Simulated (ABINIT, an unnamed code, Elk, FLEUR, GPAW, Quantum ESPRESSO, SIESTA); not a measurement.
## One structure in several programs: BaMgVO₃ (Cm, 6 atoms in the cell)

Self-consistent single point.

```
BaMgVO3
1.0
    2.84941    -2.83472     0.00000
    2.84941     2.83472     0.00000
   -2.14750     0.00000     5.24492
Ba Mg V O
1 1 1 3
Cartesian
  4.89989   0.00000   0.25181
 -0.32763   0.00000   3.43579
  2.41611   0.00000   2.21629
  1.00692   1.47031   2.82407
  1.00692  -1.47031   2.82407
  1.87335   0.00000   0.16165
```
Moments meant for the start (each program seeds them in its own way; μB, in the order of the atoms Ba Mg V O O O): 0.0 0.0 2.0 0.0 0.0 0.0.

All programs got the same cell, k-point mesh and kind of occupations, and the same starting moments (in the unnamed code's words: kpoints.mp_grid.grid = 4 4 3; magnetization.spin_polarized = true; scf.occupations.method = gaussian; scf.occupations.width = 0.272 eV); potentials, basis and cutoffs are each program's usual ones.

| code | model | largest force (eV/Å) | size of the net moment (μB/atom) | k-points | cutoff |
|---|---|---|---|---|---|
| Elk | PBEsol, all-electron FP-LAPW, Elk's shipped species files, default APW+lo basis | – | 0.50 | 30 | default |
| SIESTA | GGA PBEsol, numerical atomic orbitals DZP, PseudoDojo PBEsol standard norm-conserving potentials (rewritten from UPF to PSML) | 0.506 | 0.49 | 28 | grid 300 Ry |
| Quantum ESPRESSO | PBEsol, PseudoDojo standard norm-conserving (PBESOL) pseudopotentials | 0.600 | 0.50 | 17 | 85 Ry |
| ABINIT | PBEsol, PAW (JTH v2.0 PBE PAW, files made for PBE) | 0.607 | 0.50 | 17 | 30 Ha |
| unnamed code | PBEsol, PAW files made with PBE | 0.609 | 0.50 | 17 | 420 eV |
| GPAW | PBEsol, GPAW PAW datasets PBEsol (made by gpaw-setup) | 0.589 | 0.50 | 17 | 950 eV |
| FLEUR | PBEsol, all-electron FLAPW (FLEUR), scalar-relativistic valence | 0.602 | 0.50 | 17 | Kmax 4.3 1/bohr |

Size of the force on each atom (eV/Å):

```
code                Ba1    Mg2     V3     O4     O5     O6
----------------  -----  -----  -----  -----  -----  -----
SIESTA            0.321  0.255  0.506  0.324  0.324  0.490
Quantum ESPRESSO  0.033  0.047  0.112  0.376  0.376  0.600
ABINIT            0.081  0.055  0.125  0.356  0.356  0.607
unnamed           0.037  0.047  0.099  0.374  0.374  0.609
GPAW              0.076  0.041  0.128  0.343  0.343  0.589
FLEUR             0.043  0.042  0.103  0.367  0.367  0.602
```

A dash marks a value that a program does not give, or that is left out as unsure.

The spread over the programs that give each value: largest force within 0.103 eV/Å; size of the net moment within 0.01 μB/atom.

The starting cell comes from a database of computed structures (which also holds hypothetical and non-ambient phases and stackings), without a prior relaxation at this level. On the unnamed code's run: With one magnetic atom in the cell only a parallel order is possible. In the base run, with a pressure of about -6 GPa the cell is away from its equilibrium volume at this level.

Task: Why do the programs differ, and what cannot be compared?

Result: Differences of this kind can come from the potentials, where these differ, and from what each basis and cutoff leave unconverged. The zero of total energies and Fermi levels follows the potentials and each program's conventions, so they are not compared here. SIESTA uses small atom-centred bases, whose incompleteness enters pressures, forces and empty levels differently from a plane-wave cutoff. Elk and FLEUR treat all electrons, but the usual bases taken here (sphere radii, linearisation, local orbitals, empty states) were not tested for convergence, so the values are no reference for the others. The forces of SIESTA (cutoff grid 300 Ry) stand apart, most clearly on V (0.506 eV/Å, against 0.099 to 0.128 eV/Å in the others); Quantum ESPRESSO takes potentials from the same PseudoDojo set and agrees with the others, so SIESTA's basis or grid is a likelier cause than the potentials, though neither was varied here. Site moments depend on each program's spheres or projections; the total moment of the cell does not. The programs reduce the same mesh by symmetry to different extents, which changes the work and not the result.

The unnamed code is a program for electronic structure.

Keys are those of the unnamed code.
